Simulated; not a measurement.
# Ca, thickness series

Start from Ca in the fcc (Cu type) structure (space group Fm-3m, No. 225; a = 5.568 Å). Axes: x, y, z lie along the cube axes.

Free-standing slabs (1 atom(s) a layer) normal to [111] with 15 Å of vacuum; in-plane cell held at bulk.

Method: r2SCAN, PAW, 500 eV (no spin-orbit coupling).

Notes on the quantities. excess energy per area of both faces: slab less bulk energy over the cell's area: twice a surface energy; uncertain by up to 0.08 J/m²; layer's space group: with vacuum.

```tsv
variant	excess energy per area of both faces	thickness between the outermost nuclei	shortest interatomic distance	layer's space group
base	–	–	3.937 Å	–
1 layer	–	–	3.937 Å	P6/mmm (No. 191)
2 layers	0.99 J/m²	3.03 Å	[?]	P-3m1 (No. 164)
3 layers	1.01 J/m²	6.27 Å	[?]	P-3m1 (No. 164)
4 layers	1.02 J/m²	9.49 Å	3.876 Å	P-3m1 (No. 164)
5 layers	1.01 J/m²	12.72 Å	[?]	P-3m1 (No. 164)
6 layers	1.0 J/m²	15.94 Å	[?]	P-3m1 (No. 164)
7 layers	1.0 J/m²	19.16 Å	3.876 Å	P-3m1 (No. 164)
```

**Question.** Complete the table.

**Answer.** 
- 2 layers, shortest interatomic distance: 3.787 Å
- 3 layers, shortest interatomic distance: 3.873 Å
- 5 layers, shortest interatomic distance: 3.878 Å
- 6 layers, shortest interatomic distance: 3.880 Å

The excess energy carries the mismatch between the slab's and the bulk's meshes. No phonon test of stability was made.
